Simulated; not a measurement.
Do the adsorption energies of F and Cl scale? For each surface (with the area an adsorbate) the lowest of the starts that converged, where the adsorbate stayed whole; F against ½ F2(g), Cl against ½ Cl2(g). The surfaces are a random draw of metallic hosts. Thin slabs; no dispersion, zero-point or thermal terms. A negative adsorption energy means that the adsorbate is more stable on the surface than in its reference.

The numbers are results of PBE (plane waves to 420 eV, PAW), not measurements.

```json
[
 {"surface": "fcc Pd (111), 27 Å²", "E_ads(F) (eV)": "-2.08", "E_ads(Cl) (eV)": "-1.65"},
 {"surface": "fcc Cu (100), 26 Å²", "E_ads(F) (eV)": "-2.92", "E_ads(Cl) (eV)": "-1.96"},
 {"surface": "rock-salt TiC (100), 38 Å²", "E_ads(F) (eV)": "-2.83", "E_ads(Cl) (eV)": "-0.90"},
 {"surface": "fcc Pt (111), 27 Å²", "E_ads(F) (eV)": "-1.77", "E_ads(Cl) (eV)": "-1.08"},
 {"surface": "hcp Ru (0001), 26 Å²", "E_ads(F) (eV)": "-2.91", "E_ads(Cl) (eV)": "?"},
 {"surface": "bcc W (110), 29 Å²", "E_ads(F) (eV)": "-3.78", "E_ads(Cl) (eV)": "-2.62"},
 {"surface": "fcc Ag (111), 30 Å²", "E_ads(F) (eV)": "-2.42", "E_ads(Cl) (eV)": "-1.49"}
]
```

Problem. Fit a straight line y = a·x + b by least squares to the 6 complete rows (x: E_ads(F) (eV); y: E_ads(Cl) (eV)).

Solution. the means are x̄ = -2.6333 and ȳ = -1.6167; Σ(x − x̄)² = 2.5327 and Σ(x − x̄)(y − ȳ) = 1.5799, so a = 0.624 and b = ȳ − a·x̄ = 0.026. The largest residual is 0.839.

Problem. What does the line predict for the withheld row, hcp Ru (0001), 26 Å², and what did the calculation give?

Solution. the line gives -1.79; the calculation gave -2.32, a miss of -0.53, of the size of the fitted rows' scatter and rounding.
